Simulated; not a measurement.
## Band offsets of KCl against NaI

Offsets in eV, KCl less NaI, by the potential line-up in superlattices of n layers of NaI and m of KCl; lattices are PBE's; HSE06 edges stand on the PBE line-up; where a layer carries a field, the mean of both interfaces. Materials are held in the type named, stable or not.

Values marked by level come from PBE (plane waves to 420 eV, PAW); HSE06 (plane waves to 420 eV, PAW). Geometries and values that name no level are of the first. No spin–orbit coupling; PBE gaps are too small against experiment; with elements this heavy it can move edges by tenths of an eV. HSE06 ran on meshes of its own (5×5×3, 4×4×3, 5×3×4, 5×3×5 and others); its edges and gaps are taken over the mesh and over extra points off it, mostly where PBE has its edges.

```json
[
 {"type and plane": "(1) rock salt (001)", "in-plane lattice": "KCl", "n/m": "6/6", "interfaces": "plain", "ΔEv PBE": "-1.66", "ΔEc PBE": "-0.25", "ΔEv HSE06": "-1.94", "ΔEc HSE06": "-0.27"},
 {"type and plane": "(2) rock salt (001)", "in-plane lattice": "NaI", "n/m": "6/6", "interfaces": "plain", "ΔEv PBE": "-1.57", "ΔEc PBE": "-0.23", "ΔEv HSE06": "-1.85", "ΔEc HSE06": "-0.24"},
 {"type and plane": "(3) rock salt (110)", "in-plane lattice": "KCl", "n/m": "7/7", "interfaces": "plain", "ΔEv PBE": "-1.73", "ΔEc PBE": "-0.22", "ΔEv HSE06": "-2.02", "ΔEc HSE06": "-0.24"},
 {"type and plane": "(4) rock salt (110)", "in-plane lattice": "NaI", "n/m": "7/7", "interfaces": "plain", "ΔEv PBE": "-1.49", "ΔEc PBE": "-0.16", "ΔEv HSE06": "-1.78", "ΔEc HSE06": "-0.18"}
]
```
